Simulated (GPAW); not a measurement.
A user runs GPAW on ZrPb (P2_1/c, 8 atoms in the cell) and asks whether the run is sound. The aim is a self-consistent single point with DFT LDA (Perdew-Wang 92), LCAO dzp, GPAW PAW datasets LDA (gpaw-data 1.0.1).

Cell that was meant: a = 4.0464 Å, b = 8.7698 Å, c = 6.9396 Å, α = 90.00°, β = 121.22°, γ = 90.00°.

Part of the input:

```python
              pbc=True)

calc = GPAW(mode='lcao',
            h=0.35,
            basis='dzp',
            xc='LDA',
            kpts={'size': (5, 2, 3), 'gamma': True},
```

Output, abridged:

```
Input parameters:
  basis: dzp
  h: 0.35
  kpts: {gamma: True,
         size: (5, 2, 3)}
  maxiter: 100
  mode: lcao
   [... lines left out ...]
   7 Pb    -0.675507    1.068426    4.561327    ( 0.0000,  0.0000,  0.0000)

Unit cell:
           periodic     x           y           z      points  spacing
  1. axis:    yes    4.046410    0.000000    0.000000     8     0.4326
  2. axis:    yes    0.000000    8.769810    0.000000    24     0.3654
  3. axis:    yes   -3.597019    0.000000    5.934591    16     0.3709

  Lengths:   4.046410   8.769810   6.939590
  Angles:   90.000000 121.220501  90.000000

Effective grid spacing dv^(1/3) = 0.4093
     iter     time        total  log10-change:
                         energy   eigst   dens
iter:   1 --:--:--   -40.418120        c
iter:   2 --:--:--   -40.117175        c -1.32
iter:   3 --:--:--   -38.979833        c -1.36
iter:   4 --:--:--   -39.058025        c -1.88
iter:   5 --:--:--   -38.935070        c -1.82
iter:   6 --:--:--   -38.900164        c -2.51
iter:   7 --:--:--   -38.896609c       c -3.06
iter:   8 --:--:--   -38.895445c       c -3.27
iter:   9 --:--:--   -38.895433c       c -3.63
iter:  10 --:--:--   -38.895397c       c -3.67
iter:  11 --:--:--   -38.895397c       c -4.19c
Converged after 11 iterations.

Dipole moment: (-11.290366, 3.889378, 2.358568) |e|*Ang

Energy contributions relative to reference atoms: (reference = -2659029.985305)

Kinetic:         -5.049533
Potential:       -1.423945
External:        +0.000000
XC:             -48.830308
Entropy (-ST):   -0.006530
Local:          +16.414919
SIC:             +0.000000
--------------------------
Free energy:    -38.895397
Extrapolated:   -38.895397

Showing only first 2 kpts
 Kpt  Band  Eigenvalues  Occupancy
  0    50      8.31325    0.84337
  0    51      8.80941    0.00000
  0    52      9.01430    0.00000
  0    53      9.25225    0.00000

  1    50      7.85625    2.00000
  1    51      7.98083    2.00054
  1    52      8.53848    0.00018
  1    53      8.53937    0.00017

   [... lines left out ...]
Fermi level: 8.31630
No gap
   [... lines left out ...]
No difference between direct/indirect transitions
Energy (eV): -38.895397

Forces in eV/Ang:
  0 Zr    0.67544   -0.00341    0.30734
  1 Zr   -0.67544    0.00341   -0.30734
  2 Zr   -0.67544   -0.00341   -0.30734
  3 Zr    0.67544    0.00341    0.30734
  4 Pb    1.59091   -0.30414    1.88329
  5 Pb   -1.59091    0.30414   -1.88329
  6 Pb   -1.59091   -0.30414   -1.88329
  7 Pb    1.59091    0.30414    1.88329
```

Task: Is anything amiss in this input, and did it matter?

Result: The run is not sound. The fault is a real-space grid far too coarse for these potentials (h = 0.35 Å). The dzp basis itself is unchanged, but the grid cannot resolve the density, the potential and the orbitals near the nuclei, and energies and forces go wrong. To fix it, use a finer grid (smaller h) and check convergence. The run converged in 11 iterations without an error; against the sound input the free energy rises by 1.26 eV/atom and the largest force goes from 0.118 to 2.484 eV/Å.

The sound input it was made from differs as follows (other fixes are possible):
```diff
-            h=0.35,
+            h=0.18,
```

With that input, the run converged in 11 iterations: free energy E − TS (from the program's reference atoms) -48.9586 eV; Fermi level (on the code's own zero) 8.29 eV; largest force (vector length) 0.118 eV/Å (DFT LDA (Perdew-Wang 92), LCAO dzp, GPAW PAW datasets LDA (gpaw-data 1.0.1)).

On the sound input: the starting cell comes from a database of computed structures (which also holds hypothetical and non-ambient phases and stackings), without a prior relaxation at this level. Values carry the incompleteness of an atom-centred basis. Without a gap this mesh is coarse (it stands for a supercell whose shortest vector is 18 Å).
